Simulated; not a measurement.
What biaxial strain +1.14 %, plane normal [001], relaxed out of plane does to Rh

Consider Rh in the fcc (Cu type) structure (space group Fm-3m, No. 225; a = 3.832 Å; relaxed with 0.1 eV smearing). Axes: x, y, z lie along the cube axes.

Perturbation: tensile biaxial strain of 1.14 % in the plane normal to [001], as in epitaxy on a mismatched substrate; the out-of-plane cell vector and the atoms relax.

Calculations: unnamed code, PBE, PAW, cutoff 420 eV, scalar-relativistic without spin-orbit coupling, earlier PAW set. k-mesh 29×29×29 (Γ-centred); smearing 0.1 eV (Fermi–Dirac).

| quantity | base | changed | shift |
|---|---|---|---|
| volume per atom | 14.07 Å³ | 14.25 Å³ | +0.18 Å³ |
| space group | Fm-3m (No. 225) | I4/mmm (No. 139) | – |
| shortest interatomic distance | 2.710 Å | 2.712 Å | +0.002 Å |
| energy relative to the base (free energy F) | 0 meV/atom | +4.7 meV/atom | +4.7 meV/atom |
| band gap | zero | zero | – |
| out-of-plane strain | – | -1.00 % | – |
| ratio −ε⊥/ε∥ | – | 0.88 | – |

Final structure (turned so that z lies along the plane normal):

```
CELL_PARAMETERS angstrom
      2.74064     0.00000     0.00000
      0.00000     2.74064     0.00000
      1.37032    -1.37032     1.89689
ATOMIC_POSITIONS crystal
  Rh 0.00000 0.00000 0.00000
```

Cost of the whole job for the changed cell (relaxation, final SCF and bands): roughly 2.7 core-minutes.

Whether these cells are dynamically stable was not tested. All final runs are without spin polarisation.
